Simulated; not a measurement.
A 80-atom cell of Pb on the Br site in orthorhombic CsPbBr3, charge 0, off equilibrium (a step of a relaxation). Method: PBE, PAW (plane waves to 420 eV). 1×2×1 shifted k-points, spin-polarised from a moment of 1 μB. The relaxation began from the geometry relaxed at the charge before, with small random moves.

```
80
Lattice="17.062 0.000 0.000 0.000 11.893 0.000 0.000 0.000 16.525" Properties=species:S:1:pos:R:3 pbc="T T T"
Cs     0.450     3.027     8.177
Cs     4.004     9.103     4.094
Cs     5.257     2.763     5.105
Cs     8.100     8.962    -0.077
Pb     0.063     0.100     4.051
Pb    -0.057     6.130     3.949
Pb     4.235     0.047     0.042
Pb     3.942     6.050     0.149
Br     0.295     9.056     4.542
Pb     2.801     4.522     2.821
Br     1.632    11.517     1.518
Br     2.529     0.443     5.805
Br     2.509     5.662     5.691
Br     3.996     3.061     0.307
Br     4.425     8.918     7.734
Br     5.628     5.940     2.739
Br     5.961    11.763     2.566
Br     7.028     0.225     6.858
Br     6.969     5.552     6.804
Br     8.619     2.946     3.695
Cs     0.284     2.853    15.982
Cs     3.782     8.905    12.473
Cs     4.672     3.061    12.593
Cs     8.158     8.883     8.477
Pb    -0.008    -0.028    12.329
Pb    -0.075     5.979    12.340
Pb     4.289    -0.050     8.362
Pb     4.313     5.977     8.347
Br     0.087     8.933    12.929
Br     1.720     6.346     9.883
Br     1.730    11.440     9.893
Br     2.516     0.375    14.048
Br     2.320     5.634    14.140
Br     4.176     2.970     8.795
Br     4.328     9.005    16.289
Br     5.896     6.395    10.778
Br     5.891    11.452    10.838
Br     6.776     0.404    14.868
Br     6.766     5.662    14.783
Br     8.321     2.984    11.806
Cs     9.211     2.945     8.208
Cs    12.213     8.961     3.906
Cs    13.282     2.978     4.236
Cs    16.363     9.058     0.013
Pb     8.557    -0.038     4.177
Pb     8.525     5.909     4.175
Pb    12.702     0.051     0.010
Pb    12.683     5.978    -0.058
Br     8.452     8.892     4.623
Br    10.125     6.371     1.617
Br    10.195    11.447     1.670
Br    11.134     0.379     5.730
Br    11.066     5.617     5.666
Br    12.666     3.009     0.575
Br    12.933     8.954     7.575
Br    14.571     6.581     2.291
Br    14.539    11.512     2.415
Br    15.371     0.512     6.505
Br    15.369     5.579     6.360
Br    17.016     3.108     3.196
Cs     8.911     3.034    16.434
Cs    12.333     8.955    12.226
Cs    13.189     2.957    12.386
Cs    16.620     8.930     8.254
Pb     8.507     0.043    12.386
Pb     8.479     5.933    12.447
Pb    12.858     0.006     8.188
Pb    12.813     6.001     8.185
Br     8.655     8.947    12.810
Br    10.422     6.282     9.914
Br    10.370    11.554     9.954
Br    10.955     0.533    14.100
Br    11.011     5.478    14.025
Br    12.872     3.003     8.673
Br    12.681     8.955    15.933
Br    14.541     6.448    10.595
Br    14.600    11.428    10.624
Br    15.137     0.307    14.702
Br    15.194     5.608    14.776
Br    16.923     2.980    11.898
```

**Question.** Which atoms (counted from 1) feel the largest forces, and how much energy is released by the end of this relaxation?

**Answer.** 
```csv
atom,Fx,Fy,Fz,size (eV/Å)
Br59,-0.12,-0.05,0.23,0.27
Pb6,0.18,-0.01,-0.15,0.23
```
Relaxation lowers the energy by 0.15 eV.
